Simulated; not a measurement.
Functionals compared on Br on the 1x1 (100) surface of rock-salt TiC (cut with top plane C + Ti), one in a 2x2 cell, started at the site 'bridge C-Ti (span 2.2 Å)', in the program (plane waves, PAW). The structure was relaxed with PBE; the other rows are single points on it, each with its references at the same level. Cutoff 420 eV (500 eV for r2SCAN).

Host crystal: rock-salt TiC, a metal or without a clear band gap (PBE).

Slab: 33 atoms, 6.6 Å thick at the start under the adsorbate (thin: gaps and levels are the slab's own); k 5x5x1, smearing 0.1 eV, dipole-corrected; 16 atoms held, the rest relaxed; held to the start's symmetry, so lower structures may exist; no spin, no spin-orbit, no U, no dispersion correction. At the end it is bonded to Ti. In PBE it is, or lies within 0.03 eV of, the lowest of the starts that converged. These notes are the PBE run's. Adsorption energies are against ½ Br2(g). A negative adsorption energy means that the adsorbate is more stable on the surface than in its reference.

| functional | adsorption energy (eV) | work function of the top face (eV) | change of the work function (eV) | rough cost of the single point |
|---|---|---|---|---|
| PBE | -0.57 | 6.32 | 1.87 | – |
| RPBE | -0.47 | 6.24 | 1.95 | about 4 core-minutes (a rough figure) |
| r2SCAN | -0.79 | 6.56 | 2.05 | very roughly 7 core-minutes |

The program is a quantum-chemistry and plane-wave code.
